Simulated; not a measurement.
Start of a relaxation of (CaO)2/(CdO)14 rock salt (110) superlattice on CdO:

```yaml
crystal:
  lattice:
    - [3.37113, 0.00000, 0.00000]
    - [0.00000, 4.76818, 0.00000]
    - [0.00000, 0.00000, 27.04100]
  atoms:
    - { symbol: Ca, position: [0.00000, 0.00000, 0.00000] }
    - { symbol: O, position: [0.00000, 0.50000, 0.00000] }
    - { symbol: Ca, position: [0.50000, 0.50000, 0.06366] }
    - { symbol: O, position: [0.50000, 0.00000, 0.06366] }
    - { symbol: Cd, position: [0.00000, 0.00000, 0.12666] }
    - { symbol: O, position: [0.00000, 0.50000, 0.12666] }
    - { symbol: Cd, position: [0.50000, 0.50000, 0.18900] }
    - { symbol: O, position: [0.50000, 0.00000, 0.18900] }
    - { symbol: Cd, position: [0.00000, 0.00000, 0.25133] }
    - { symbol: O, position: [0.00000, 0.50000, 0.25133] }
    - { symbol: Cd, position: [0.50000, 0.50000, 0.31366] }
    - { symbol: O, position: [0.50000, 0.00000, 0.31366] }
    - { symbol: Cd, position: [0.00000, 0.00000, 0.37600] }
    - { symbol: O, position: [0.00000, 0.50000, 0.37600] }
    - { symbol: Cd, position: [0.50000, 0.50000, 0.43833] }
    - { symbol: O, position: [0.50000, 0.00000, 0.43833] }
    - { symbol: Cd, position: [0.00000, 0.00000, 0.50066] }
    - { symbol: O, position: [0.00000, 0.50000, 0.50066] }
    - { symbol: Cd, position: [0.50000, 0.50000, 0.56300] }
    - { symbol: O, position: [0.50000, 0.00000, 0.56300] }
    - { symbol: Cd, position: [0.00000, 0.00000, 0.62533] }
    - { symbol: O, position: [0.00000, 0.50000, 0.62533] }
    - { symbol: Cd, position: [0.50000, 0.50000, 0.68767] }
    - { symbol: O, position: [0.50000, 0.00000, 0.68767] }
    - { symbol: Cd, position: [0.00000, 0.00000, 0.75000] }
    - { symbol: O, position: [0.00000, 0.50000, 0.75000] }
    - { symbol: Cd, position: [0.50000, 0.50000, 0.81233] }
    - { symbol: O, position: [0.50000, 0.00000, 0.81233] }
    - { symbol: Cd, position: [0.00000, 0.00000, 0.87467] }
    - { symbol: O, position: [0.00000, 0.50000, 0.87467] }
    - { symbol: Cd, position: [0.50000, 0.50000, 0.93700] }
    - { symbol: O, position: [0.50000, 0.00000, 0.93700] }
```

Computed with PBE (plane waves to 420 eV, PAW). No spin–orbit coupling. Its k-point mesh 9×7×1, Fermi–Dirac width 0.01 eV.

Held fixed: cell quantities a, b, angles; free forces relaxed under 0.02 eV/Å.

**Question.** What does it relax into, and how much energy is released?

**Answer.** The energy falls by 0.035 eV, and the end has space group Pmmn, which the start had and the run cannot lower.

```yaml
crystal:
  lattice:
    - [3.37113, 0.00000, 0.00000]
    - [0.00000, 4.76818, 0.00000]
    - [0.00000, 0.00000, 26.98720]
  atoms:
    - { symbol: Ca, position: [0.00000, 0.00000, 0.99886] }
    - { symbol: O, position: [0.00000, 0.50000, 0.00200] }
    - { symbol: Ca, position: [0.50000, 0.50000, 0.06480] }
    - { symbol: O, position: [0.50000, 0.00000, 0.06167] }
    - { symbol: Cd, position: [0.00000, 0.00000, 0.12546] }
    - { symbol: O, position: [0.00000, 0.50000, 0.12621] }
    - { symbol: Cd, position: [0.50000, 0.50000, 0.18857] }
    - { symbol: O, position: [0.50000, 0.00000, 0.18789] }
    - { symbol: Cd, position: [0.00000, 0.00000, 0.25063] }
    - { symbol: O, position: [0.00000, 0.50000, 0.25095] }
    - { symbol: Cd, position: [0.50000, 0.50000, 0.31333] }
    - { symbol: O, position: [0.50000, 0.00000, 0.31313] }
    - { symbol: Cd, position: [0.00000, 0.00000, 0.37563] }
    - { symbol: O, position: [0.00000, 0.50000, 0.37577] }
    - { symbol: Cd, position: [0.50000, 0.50000, 0.43818] }
    - { symbol: O, position: [0.50000, 0.00000, 0.43812] }
    - { symbol: Cd, position: [0.00000, 0.00000, 0.50057] }
    - { symbol: O, position: [0.00000, 0.50000, 0.50064] }
    - { symbol: Cd, position: [0.50000, 0.50000, 0.56309] }
    - { symbol: O, position: [0.50000, 0.00000, 0.56303] }
    - { symbol: Cd, position: [0.00000, 0.00000, 0.62548] }
    - { symbol: O, position: [0.00000, 0.50000, 0.62554] }
    - { symbol: Cd, position: [0.50000, 0.50000, 0.68803] }
    - { symbol: O, position: [0.50000, 0.00000, 0.68789] }
    - { symbol: Cd, position: [0.00000, 0.00000, 0.75034] }
    - { symbol: O, position: [0.00000, 0.50000, 0.75053] }
    - { symbol: Cd, position: [0.50000, 0.50000, 0.81303] }
    - { symbol: O, position: [0.50000, 0.00000, 0.81271] }
    - { symbol: Cd, position: [0.00000, 0.00000, 0.87509] }
    - { symbol: O, position: [0.00000, 0.50000, 0.87577] }
    - { symbol: Cd, position: [0.50000, 0.50000, 0.93820] }
    - { symbol: O, position: [0.50000, 0.00000, 0.93746] }
```
